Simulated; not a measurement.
Base system: VN in the rock salt structure (space group Fm-3m, No. 225; a = 4.116 Å; ferromagnetic; relaxed with 0.1 eV smearing). Axes: x, y, z lie along the cube axes.

Level of theory: r2SCAN, PAW, 500 eV (without spin-orbit coupling).

Base values:

The pressure is 0.0 GPa.

The change: uniaxial strain ε_yy = −0.85 %, all other strain components held at zero; the atoms relax in the strained cell.

### Question
Estimate the effect on the energy relative to the base.

### Answer
The energy increases by 0.9 meV/atom.

### Question
What does the calculation give for the pressure after the change?

### Answer
The pressure (mean of the normal stresses, compression positive) goes from zero to 1.7 GPa.

Other magnetic orders, which the real material may have, were not ruled out. No phonon test of stability was made. Seeded moments were not kept for the base.
